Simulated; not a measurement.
Checking a run of the unnamed code on BaCaCeFeO6 (F-43m, 10 atoms in the cell). The aim is a self-consistent single point with DFT, PBEsol+U, plane waves, default PAW files made with PBE.

Cell that was meant: a = 5.7767 Å, b = 5.7767 Å, c = 5.7767 Å, α = 60.00°, β = 60.00°, γ = 60.00°.

Part of the input:

Unnamed-code input:
```yaml
    - { symbol: O, position: [0.262830, 0.737170, 0.262830] }
    - { symbol: O, position: [0.737170, 0.737170, 0.262830] }
    - { symbol: O, position: [0.262830, 0.262830, 0.737170] }
basis:
  ecutrho_ratio: 1
kpoints:
  mp_grid: { grid: [5, 5, 5] }
hamiltonian:
```

Log, with long lists cut:

```
WARN basis.ecutwfc = 420 eV, the default
WARN basis.ecutrho_ratio = 1 (ecutrho = 420 eV) is below the records' recommended cutoff
   [... lines left out ...]
PAW frozen core: O, regenerated for the run's functional, and the local potential with it
Initial density: superposition of atomic densities (chi_scale 0.1, normalization cell, long waves kept (reshape's long-wave potential 0.00 eV rms))
Starting moments: Σ|m| = 4 μB on 1 of 10 sites
Initial wavefunctions: pseudopotential atomic-orbital guess
Eigensolver: davidson
Functional: x = pbesol(κ = 0.804, μ = 0.12345679012345678), c = pbesol(β = 0.046)
SCF iter   1: F=—  HF=-21966.009856 eV  |F-HF|=—  |Δ(HF+E_count)|=         —  Δρ=6.15e-2 (↑5.43e-2 ↓6.15e-2)  dr2=1.08e1  dr2_m=6.47e-1  M=4.000 μB ∫|m|=5.078 μB  β_m=0.30  ethr=3.10e-3  ⟨swp⟩=8.7  Hψ=5096  notcnv=0
Mixer restart at iter 1: flushing history
all-band conjugate gradients solve this SCF's bands
preconditioner: auto → Kerker (q_TF=auto, 2.517 Å⁻¹)
   [... lines left out ...]
SCF iter  24: F=-21963.129932 eV  HF=-21963.129932 eV  |F-HF|=3.33e-8  |Δ(HF+E_count)|=   3.43e-8  S|Δr|=    0.00e0  Δρ=2.06e-6 (↑1.49e-6 ↓2.06e-6)  dr2=4.50e-8  dr2_m=3.08e-10  M=4.000 μB ∫|m|=4.872 μB  β_m=0.87  ethr=1.19e-10  ⟨swp⟩=10.9  Hψ=5090  notcnv=0
SCF iter  25: F=-21963.129932 eV  HF=-21963.129932 eV  |F-HF|=7.43e-9  |Δ(HF+E_count)|=   1.58e-8  S|Δr|=    0.00e0  Δρ=1.08e-6 (↑1.05e-6 ↓1.08e-6)  dr2=9.38e-9  dr2_m=1.78e-11  M=4.000 μB ∫|m|=4.872 μB  ethr=5.36e-11  ⟨swp⟩=2.7  Hψ=3261  notcnv=0
SCF 1 converged in 25 iterations: F = -21963.129932 eV  dr2 = 9.38e-9
Crystal: 10 atoms, lattice volume = 136.310 Å³
Initial density: read from a saved state, or passed on in memory by an earlier SCF of this step, an earlier step, the calling program or the single point that …
Starting moments: Σ|m| = 4 μB on 1 of 10 sites; this step starts from the density that it was given
iter 1 solved again at ethr=2.36e-7 eV; its pass at ethr=1.19e-6 eV (dr2=1.98e-4 eV) is discarded
SCF iter   1: F=—  HF=-21963.146357 eV  |F-HF|=—  |Δ(HF+E_count)|=         —  Δρ=3.37e-4 (↑3.37e-4 ↓9.79e-7)  dr2=1.99e-4  dr2_m=3.53e-5  M=4.000 μB ∫|m|=4.872 μB  ethr=2.36e-7  ⟨swp⟩=2.0  Hψ=9859  notcnv=0
   [... lines left out ...]
preconditioner: auto → Kerker (q_TF=auto, 2.517 Å⁻¹)
spin=Collinear: Kerker preconditioning applied to the charge; magnetization (m = ρ↑ − ρ↓) channel mixes plain (no charge-response kernel on spin).
Crystal: 10 atoms, lattice volume = 136.310 Å³
preconditioner: auto → Kerker (q_TF=auto, 2.517 Å⁻¹)
spin=Collinear: Kerker preconditioning applied to the charge; magnetization (m = ρ↑ − ρ↓) channel mixes plain (no charge-response kernel on spin).
Crystal: 10 atoms, lattice volume = 136.310 Å³
preconditioner: auto → Kerker (q_TF=auto, 2.517 Å⁻¹)
spin=Collinear: Kerker preconditioning applied to the charge; magnetization (m = ρ↑ − ρ↓) channel mixes plain (no charge-response kernel on spin).
Crystal: 10 atoms, lattice volume = 136.310 Å³
preconditioner: auto → Kerker (q_TF=auto, 2.517 Å⁻¹)
   [... lines left out ...]
  The stress holds the Pulay correction, which leaves out the density cutoff's part. Without it, at fixed plane waves, as pw.x and ABINIT print it …
Occupation matrices written to occupation_matrices
settings of this run that can trade accuracy for cost: basis.ecutrho_ratio < 4. Do not mix this run's numbers with those of runs without the same settings …
```

**Question.** Can these results be used? Check the input.

**Answer.** The run is not sound. The fault is a density cutoff or grid that is too coarse. The density and potential grid has to resolve products of orbitals and any augmentation charge. To fix it, restore the density cutoff. The run converged, with 49 iterations in all over 5 SCF loops without an error; against the sound input the free energy falls by 142 meV/atom, the pressure goes from 2.91 to 3.19 GPa, the largest force goes from 0.165 to 0.274 eV/Å and the size of the net moment stays at 0.40 μB/atom. The full log also holds (shortened here): “WARN basis.ecutrho_ratio = 1 (ecutrho = 420 eV) is below the records' recommended cutoff”. At a fixed set of plane waves, without the program's Pulay estimate, the pressure is 2.46 GPa against 2.31 GPa.

The sound input it was made from differs as follows (other fixes are possible):
```diff
-basis:
-  ecutrho_ratio: 1
```

With that input, the run converged, with 47 iterations in all over 5 SCF loops: free energy E − TS (on the zero of these files) -21961.7115 eV; Fermi level (on the code's own zero) 10.36 eV; pressure 2.91 GPa; largest force (vector length) 0.165 eV/Å; size of the cell's spin moment 4.00 μB (DFT, PBEsol+U, plane waves, default PAW files made with PBE).

On the sound input: the starting cell comes from a database of computed structures (which also holds hypothetical and non-ambient phases and stackings), without a prior relaxation at this level. Its lattice was rescaled by a random factor within 2.5 % of one. With one magnetic atom in the cell only a parallel order is possible. With U or open f shells several self-consistent states can exist. The unnamed code's pressure includes its estimate of the finite-basis (Pulay) stress. Without the estimate this run gives 2.31 GPa.

These are the values that this program gave, and no reference: magnets with a U, as Fe here, can end in a higher state, and no other starting moments were tried. The 4f shell of Ce is nominally empty (Ce⁴⁺).
